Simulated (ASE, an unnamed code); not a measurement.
A thermal frame of CuAu, cell Cu27Au27, brought to this temperature after a much hotter stage [in the CHGNet run: it was liquid; mean temperature 1255 K (target 1270 K); density 12.34 g/cm³, volume +22 % from the start crystal's], from MD with the machine-learned potential CHGNet 0.3.0 in ASE at 1270 K. Method: r2SCAN (plane waves, PAW; the unnamed code).

```json
{
 "plane_wave_cutoff": "500 eV",
 "k-points": "one point, (1/4, 1/4, 1/4)",
 "Fermi-Dirac width": "0.109 eV",
 "spin": "not polarised; no spin-orbit coupling"
}
```

A check of the k-sampling: on the last frame of the same run a denser mesh moved the PBE, large-core Au forces by 0.049 eV/Å rms, the static pressure by -0.04 GPa and the free energy by 2 meV/atom. CHGNet's forces on this run's frames are only 0.83 times the PBE ones, so the liquid was sampled on a softer energy surface than PBE's.

```xyz
54
Lattice="8.9710 0.0000 0.0000 0.0000 8.9710 0.0000 0.0000 0.0000 11.7584" Properties=species:S:1:pos:R:3:forces:R:3 pbc="T T T"
Cu   -0.7048   -1.2051    2.6024  -0.332   0.794  -0.024
Au    3.7387    1.9744    3.6661  -0.653  -2.004  -0.213
Cu   -0.0980   -3.4298    2.8793   0.678  -0.294   2.357
Au    0.8640    1.3589    5.5584  -0.470   0.545   0.150
Cu    2.7321   -2.1200    8.7917   1.039  -0.330  -0.968
Au    1.5071    2.2819    7.9952   0.772   0.115   0.142
Cu    2.7832   -0.2817    4.7516   0.262   0.555   1.074
Au   -4.0734    4.6267   -1.2586  -2.043  -0.177   0.406
Cu    0.1336    1.6784    1.0748  -0.321   0.465  -0.538
Au    3.3091    4.2204    4.8225   0.027   1.352   0.614
Cu    1.4936    5.4090    7.2230   0.960   0.439   0.188
Au    0.5415    6.3854    9.8055  -0.396  -0.233  -0.444
Cu   -6.5592    4.4569   -2.3470  -0.356   0.691  -0.330
Au    2.5708    7.1510    2.8933  -0.647  -0.561  -0.270
Cu   -1.3330    3.9041    1.7507  -0.451  -0.734  -0.090
Au    3.5297    6.7176    6.2014  -0.194  -0.712   0.300
Cu   -1.9581    5.4705    9.9502   1.463   0.574  -0.436
Au    0.1390    5.7294   12.3773  -0.235   0.034  -1.927
Cu    2.3901    1.2971    0.8563   0.457   0.185  -0.363
Au    5.8804    1.9107    6.1107  -0.023  -0.553   1.002
Cu    1.1160   -0.8836    0.9915   0.064   0.520   0.000
Au    0.7066    0.1369   10.4650  -0.873   1.052   0.061
Cu    5.3118   -2.2900    8.1563   0.178  -0.047   0.003
Au    4.1419    0.5184    7.9996  -0.148  -0.326  -0.399
Cu    1.6423    3.8393   -0.2080   1.130  -0.223   1.160
Au    1.6818    3.6957    2.4143   0.219  -0.534  -0.154
Cu    4.2826    3.7623    8.0308  -0.421  -0.011  -0.426
Au    6.0654    3.1870    3.8111  -0.052   2.514  -0.175
Cu   -0.0288    3.5700    4.3774  -0.224  -0.054  -0.063
Au    8.5741    4.0096    6.9158  -1.134  -1.036  -0.209
Cu    1.3647    9.8473    3.2434  -0.279   0.007  -1.574
Au    5.7493    6.6021    0.8758   1.023  -0.060  -0.242
Cu    4.4772    5.3358    2.6139  -0.115  -0.550   0.420
Au    5.0945    8.0138    3.6140   0.079  -0.038  -1.740
Cu    6.1065    4.6439    6.6042  -0.382   0.157  -0.215
Au    3.1503    6.4565   12.0362  -0.390  -0.255  -0.665
Cu    6.6964    2.9730   -0.5130   0.120   0.030   1.289
Au    7.6003    1.3197    3.0295   0.791  -1.238  -0.019
Cu    7.7151   -0.4540    5.6757   1.032   0.481  -0.672
Au    9.9606   -0.8386    7.1704   0.524   0.242   1.283
Cu    3.0306   -0.3913   10.2036   1.280   0.696   0.989
Au    6.5547    2.8060    8.7542  -0.214   0.150  -1.219
Cu    4.3313    8.8556    1.1719   0.311  -0.042  -0.210
Au    4.5192    2.7459    1.1797   0.365   0.309  -0.650
Cu    5.5435   -0.8264    5.9031  -0.452   0.185   2.048
Au    9.4469    6.5552    5.1445  -0.348  -0.722  -1.382
Cu    8.1927    1.0463    7.5910  -0.504   0.153   0.199
Au    8.8740    3.2740   10.0237  -0.187   0.103  -0.272
Cu    3.2160    2.3118   -1.9168   0.402  -0.712   0.698
Au    7.2202    8.9869    0.3830   0.689  -0.243   1.059
Cu    6.9475    6.2619    4.0272  -0.325   0.012   0.577
Au    5.4739    9.8205   10.3840  -1.784   0.463   0.488
Cu    7.7478    6.5319    7.2282  -0.256   0.100   0.322
Au    7.2421    8.1562    9.4373   0.345  -1.233  -0.937
```

- free energy on this k-sampling (the code's own zero, frozen cores included) = -534441.8 eV
- static pressure (no kinetic part) = -5.18 GPa
- rms force component = 0.740 eV/Å
- largest force = 2.52 eV/Å on atom 28
